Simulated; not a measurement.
Take Pt in the fcc (Cu type) structure (space group Fm-3m, No. 225; relaxed with 0.1 eV smearing) as the base.

```
Pt
1.0
    0.00000     1.98603     1.98603
    1.98603     0.00000     1.98603
    1.98603     1.98603     0.00000
Pt
1
Direct
  0.00000   0.00000   0.00000
```

Cartesian axes are those of the cell as printed.

Calculations: plane-wave PAW DFT at the PBE level (unnamed code 420 eV), no SOC.

For the base:

```
Property                         Value
-----------------------------  -------
Band gap                          zero
Shortest interatomic distance  2.809 Å
Pressure                       0.0 GPa
```

Perturbation: tensor shear ε_xy = +1.71 % (engineering shear γ = 0.0342), atoms relaxed at fixed cell.

Question: What does the calculation give for the energy relative to the base after the change?

Answer: The energy goes up by 4.2 meV/atom.

Question: Estimate the effect on the band gap.

Answer: The band gap stays zero.

Question: Predict the new shortest interatomic distance.

Answer: The shortest interatomic distance falls by 0.048 Å to 2.761 Å.

Question: What does the calculation give for the pressure after the change?

Answer: The pressure (mean of the normal stresses, compression positive) goes from zero to 0.3 GPa.

The cells carry an imposed strain or load. No phonon test of stability was made. All final runs are without spin polarisation.
